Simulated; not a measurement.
Worked example: self-consistent single point of ScPt3 (P4mm, 4 atoms in the cell) in the unnamed code.

Method of the run: PBEsol, default PAW files made with PBE (plane waves; the unnamed code).

The change in words: lattice scaled by 0.98; basis.ecutwfc: 30.9 Ry → 12.5 Ry. Reference geometry:
```yaml
crystal:
  lattice:
    - [3.96432, 0.00000, 0.00000]
    - [0.00000, 3.96432, 0.00000]
    - [0.00000, 0.00000, 3.96432]
  atoms:
    - { symbol: Sc, position: [0.00000, 0.00000, 0.01261] }
    - { symbol: Pt, position: [0.50000, 0.50000, 0.00000] }
    - { symbol: Pt, position: [0.00000, 0.50000, 0.50000] }
    - { symbol: Pt, position: [0.50000, 0.00000, 0.50000] }
```

Reference input (self-consistent single point, DFT, PBEsol, plane waves, default PAW files made with PBE): basis.ecutwfc = 30.9 Ry; kpoints.mp_grid.grid = 7 7 7; hamiltonian.xc = pbesol; hamiltonian.pseudopotentials = {kind: paw} (the program's default PAW files); scf.occupations.method = fermi_dirac; scf.occupations.width = 0.0073 Ry. This run's input differs from it in these lines:

Unnamed-code input:
```diff
@@ -3,12 +3,12 @@
   lattice:
-    - [3.964319, 0.000000, 0.000000]
-    - [0.000000, 3.964319, 0.000000]
-    - [0.000000, 0.000000, 3.964319]
+    - [3.885033, 0.000000, 0.000000]
+    - [0.000000, 3.885033, 0.000000]
+    - [0.000000, 0.000000, 3.885033]
   atoms:
-    - { symbol: Sc, position_ang: [0.000000, 0.000000, 0.050002] }
-    - { symbol: Pt, position_ang: [1.982160, 1.982160, 0.000000] }
-    - { symbol: Pt, position_ang: [0.000000, 1.982160, 1.982160] }
-    - { symbol: Pt, position_ang: [1.982160, 0.000000, 1.982160] }
+    - { symbol: Sc, position_ang: [0.000000, 0.000000, 0.049002] }
+    - { symbol: Pt, position_ang: [1.942516, 1.942516, 0.000000] }
+    - { symbol: Pt, position_ang: [0.000000, 1.942516, 1.942516] }
+    - { symbol: Pt, position_ang: [1.942516, 0.000000, 1.942516] }
 basis:
-  ecutwfc: 30.9 Ry
+  ecutwfc: 12.5 Ry
 kpoints:
```

The program printed (abridged):

```
SCF iter   1: F=—  HF=-39188.519662 eV  |F-HF|=—  |Δ(HF+E_count)|=         —  Δρ=2.82e-1  dr2=3.24e1  ethr=1.77e-3  ⟨swp⟩=4.0  Hψ=4653  notcnv=0
all-band conjugate gradients solve this SCF's bands
preconditioner: auto → Kerker (q_TF=auto, 2.776 Å⁻¹)
SCF iter   2: F=—  HF=-39178.789896 eV  |F-HF|=—  |Δ(HF+E_count)|=    9.73e0  Δρ=1.56e-1  dr2=9.20e0  ethr=1.77e-3  ⟨swp⟩=2.0  Hψ=3440  notcnv=0
   [... lines left out ...]
SCF iter   5: F=—  HF=-39174.889191 eV  |F-HF|=—  |Δ(HF+E_count)|=   7.41e-4  Δρ=6.81e-4  dr2=5.27e-4  ethr=8.17e-6  ⟨swp⟩=1.0  Hψ=1554  notcnv=0  defer=2
SCF iter   6: F=—  HF=-39174.889109 eV  |F-HF|=—  |Δ(HF+E_count)|=   8.19e-5  Δρ=1.28e-4  dr2=2.17e-5  ethr=8.11e-7  ⟨swp⟩=1.4  Hψ=1599  notcnv=0  defer=2
SCF iter   7: F=—  HF=-39174.889628 eV  |F-HF|=—  |Δ(HF+E_count)|=   5.18e-4  Δρ=2.85e-5  dr2=5.89e-7  ethr=3.34e-8  ⟨swp⟩=2.0  Hψ=2139  notcnv=0  defer=2
SCF iter   8: F=-39174.889628 eV  HF=-39174.889628 eV  |F-HF|=1.15e-8  |Δ(HF+E_count)|=   6.65e-8  Δρ=5.59e-6  dr2=1.93e-8  ethr=1.54e-10  ⟨swp⟩=5.3  Hψ=5075  notcnv=0
SCF 1 converged in 8 iterations: F = -39174.889628 eV  dr2 = 1.93e-8
Free energy (F): -39174.889628 eV
Internal energy: -39174.787891 eV  (E = F + TS)
E sigma→0 (E₀):  -39174.838759 eV
Entropy (-TS):   -0.101737 eV (-25.434 meV/atom)
Fermi energy:    21.998352 eV
--- Forces (eV/Å), atoms counted from 1 ---
  atom   1  Sc    -0.00000000     0.00000000     0.65490653
  atom   2  Pt    -0.00000000     0.00000000    -0.02839283
  atom   3  Pt     0.00000000     0.00000000    -0.31321127
  atom   4  Pt     0.00000000     0.00000000    -0.31321127
--- Stress (GPa, compression-positive) ---
      -59.289436       0.000000       0.000000
        0.000000     -59.289436       0.000000
        0.000000       0.000000     -59.198565
  P = ⅓ Tr σ = -59.2591 GPa (-592.591 kbar)
  The stress holds the Pulay correction. Without it, at fixed plane waves, as pw.x and ABINIT print it: P = -923.5526 GPa
```

The run converged in 8 iterations. Against the reference run the free energy rises by 23.1 eV/atom, the pressure goes from -1.96 to -59.26 GPa and the largest force goes from 0.386 to 0.655 eV/Å.

The starting cell comes from a database of computed structures (which also holds hypothetical and non-ambient phases and stackings), without a prior relaxation at this level. Its lattice was rescaled by up to half a per cent. One atom was moved a little off its site on purpose. For this run, on top of that: lattice scaled by 0.98. Spin polarisation is off. The unnamed code's pressure includes its estimate of the finite-basis (Pulay) stress. Without the estimate this run gives -923.55 GPa. The cutoff lies below the one recommended for these files, and is far too low here: the large rise in energy, the negative pressure of a compressed cell and the force on Sc, which has turned round to point away from its ideal site, are errors of the small basis, not effects of the compression. The Pulay estimate doesn't rescue the pressure at such a cutoff.
